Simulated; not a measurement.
## A computed series for Al2Cu: response to strain

Start from Al2Cu (space group I4/mcm, No. 140; a = 6.059 Å, c = 4.874 Å). Axes: x, y, z lie along a, b, c of the conventional cell.

Strains are applied to the cell and any free atomic positions relax.

Level of theory: PBE, without spin-orbit coupling, earlier PAW set.

Candidates:
(a) isotropic strain +4.31 %
(b) uniaxial strain ε_xx = −0.36 %
(c) tensor shear ε_yz = −3.79 %

Notes on the quantities. energy relative to the base: free energy F.

Problem. Order them by energy relative to the base, highest first.

Solution. (a) isotropic strain +4.31 % (+67 meV/atom), (c) tensor shear ε_yz = −3.79 % (+8.2 meV/atom), (b) uniaxial strain ε_xx = −0.36 % (+0.1 meV/atom)

Without a gap, meshes like the base's 12×12×12 leave anisotropic stresses uncertain by several tenths of a GPa, and small strain energies with them. Stability against distortions was not tested. All final runs are without spin polarisation.
